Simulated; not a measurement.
# Si (diamond structure), cut as [100] wire, round, 2.97 nm across, 3 periods a cell, H-ended

Computed with PBE, support functions at accuracy medium on the grid of 420 eV (PAW).

Basis: localised support functions (accuracy medium) on a full density matrix. k-points: zone centre alone; occupations: fixed; spin polarisation not allowed. Spin-orbit coupling is left out.

 The period along the axis is held at the bulk value.

Levels round the gap, from the highest filled one. The participation number counts the atoms that a level spreads over, the last column its weight on the ending and the atoms that carry it.

```csv
level,E (eV),participation number,weight
"filled, level 1169",-0.37,422,0.15
"filled, level 1170",-0.23,337,0.09
"filled, level 1171",-0.22,340,0.10
"filled, level 1172",-0.11,367,0.09
"filled, level 1173",-0.06,370,0.06
"filled, level 1174",-0.04,355,0.06
"filled, level 1175",0.00,289,0.07
"filled, level 1176",0.00,294,0.07
"empty, level 1177",1.07,341,0.05
"empty, level 1178",1.07,335,0.05
"empty, level 1179",1.10,373,0.07
"empty, level 1180",1.10,371,0.07
"empty, level 1181",1.18,489,0.15
"empty, level 1182",1.21,435,0.10
"empty, level 1183",1.24,479,0.14
"empty, level 1184",1.26,414,0.10
```
